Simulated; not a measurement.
End structure of a constructed model of the (110) surface of bcc W, a layer of Ga in place of the third plane (bottom of the slab: a bare face, its two planes held):

```
CELL_PARAMETERS angstrom
      2.75768     0.00000     0.00000
     -0.91923     2.59996     0.00000
      0.00000     0.00000    27.00000
ATOMIC_POSITIONS crystal
  W  0.50000 0.50000 0.30040
  W  0.00000 0.00000 0.38380
  W  0.50000 0.50000 0.46642
  Ga 0.00000 0.00000 0.54656
  W  0.50000 0.50000 0.62849
  W  0.00000 0.00000 0.70802
```

Model: 6-atom slab, 10.8 Å thick at the start with caps and adatoms (thin: gaps and levels are the slab's own), 14x14x1 mesh, Fermi-Dirac 0.1 eV, dipole correction, 2 atoms held, the rest relaxed; symmetry of the start imposed; no spin, no spin-orbit, no U. In PBE it is, or lies within 0.01 eV a 1x1 cell of, the lowest of the 2 structures of its composition computed so far; subsurface sites and larger cells were not tried.

What is the computed work function of the top face (unnamed code with PBE)?

4.77 eV
